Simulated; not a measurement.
# GaN: 5 layers

The parent structure is GaN in the zinc blende structure (space group F-43m, No. 216; a = 4.549 Å). Axes: x, y, z lie along the cube axes.

Modification: a free-standing slab of 5 layers (10 atoms, 2 a layer) is cut normal to [110], with 15 Å of vacuum and the in-plane cell held at bulk.

Computed with PBE (PAW, no spin-orbit coupling), earlier PAW set. k-mesh 10×7×1 (Γ-centred); smearing 0.05 eV (Fermi–Dirac), for the changed cell.

```csv
quantity,base,changed,shift
layer's space group (with vacuum),–,Pmm2 (No. 25),–
shortest interatomic distance,1.970 Å,1.862 Å,-0.108 Å
band gap,1.54 eV,1.41 eV,-0.13 eV
gap character,–,"indirect, Γ–Z (40 % along) → Γ",–
smallest direct gap,1.54 eV,1.52 eV,-0.02 eV
excess energy per area of both faces (slab less bulk energy over the cell's area: twice a surface energy),–,3.41 J/m²,–
thickness between the outermost nuclei,–,6.50 Å,–
```

Final structure:

```xyz
10
Lattice="3.2165 0.0000 0.0000 0.0000 4.5488 0.0000 0.0000 0.0000 21.4330" Properties=species:S:1:pos:R:3 pbc="T T T"
N      2.4124     2.2258     7.4661
Ga     0.8041     1.3180     7.7049
N      4.0206     4.4899     9.0930
Ga     2.4124     3.3734     9.0631
N      5.6288     6.7900    10.7165
Ga     4.0206     5.6491    10.7165
N      7.2371     9.0387    12.3400
Ga     5.6288     7.9222    12.3699
N      8.8453    11.3234    13.9669
Ga     7.2371    10.4155    13.7281
```

The excess energy carries the mismatch between the slab's and the bulk's meshes. Whether these cells are dynamically stable was not tested. This is not the structure that GaN has at room temperature and ambient pressure. k-point labels follow each cell's own Brillouin zone.
